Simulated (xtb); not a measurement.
xtb 6.7.1, GFN2-xTB: Co(F)(hfac)(NH3)2, charge 0, multiplicity 4, 24 atoms. The geometry is a generated start, not checked to be a minimum at this level.

| Property | Result |
|---|---|
| run flags | --grad |
| method | GFN2-xTB |
| --acc | 1 (default) |
| --etemp (K) | 300 (default) |
| basis functions | 81 |
| valence electrons | 107 |

```xyz
24

Co     1.1061     0.0758    -0.9047
F      1.7157     1.6372    -1.5363
F      0.6221     1.2237     3.4089
C     -0.3559     0.3603     3.1099
F     -1.4810     0.8389     3.6564
F     -0.0727    -0.7802     3.7593
C     -0.4516     0.1211     1.5922
C     -1.6659     0.3772     0.9637
C     -1.7389     0.3094    -0.4314
C     -3.0675     0.7736    -1.0562
F     -3.0309     0.7600    -2.3878
F     -4.0841    -0.0262    -0.6836
F     -3.4075     2.0140    -0.6766
O     -0.8477    -0.0790    -1.2233
O      0.6185    -0.2703     1.0579
H     -2.5159     0.7153     1.5299
N      3.1998    -0.1850    -0.1674
H      3.2101    -0.7167     0.6955
H      3.4278     0.7794     0.0526
H      3.9171    -0.5354    -0.7905
N      1.2505    -1.6533    -2.3051
H      0.5012    -2.2971    -2.0704
H      2.1140    -2.1794    -2.3736
H      1.0367    -1.2634    -3.2193
```

Charge 0 and multiplicity 4 are set for this test and not shown to be the ground state. GFN-xTB has no spin term: --uhf 3 sets the occupations alone.

One run each on 1 thread. Values of broydamp tried: 0.02, 0.05, 0.1, 0.2, 0.4 (default), 0.6, 0.8, 1.

**Question.** Predict the course of the SCC iterations along this series.

**Answer.** Fewest SCC iterations, within one of each other: 0.2 with 13, 0.4 (default) with 14. The count rises to 24 at 0.02. All converge to one solution.

```json
[
 {"broydamp": "0.02", "SCC iterations": "24", "end": "same solution"},
 {"broydamp": "0.05", "SCC iterations": "20", "end": "same solution"},
 {"broydamp": "0.1", "SCC iterations": "17", "end": "same solution"},
 {"broydamp": "0.2", "SCC iterations": "13", "end": "same solution"},
 {"broydamp": "0.4 (default)", "SCC iterations": "14", "end": "same solution"},
 {"broydamp": "0.6", "SCC iterations": "16", "end": "same solution"},
 {"broydamp": "0.8", "SCC iterations": "17", "end": "same solution"},
 {"broydamp": "1", "SCC iterations": "17", "end": "same solution"}
]
```
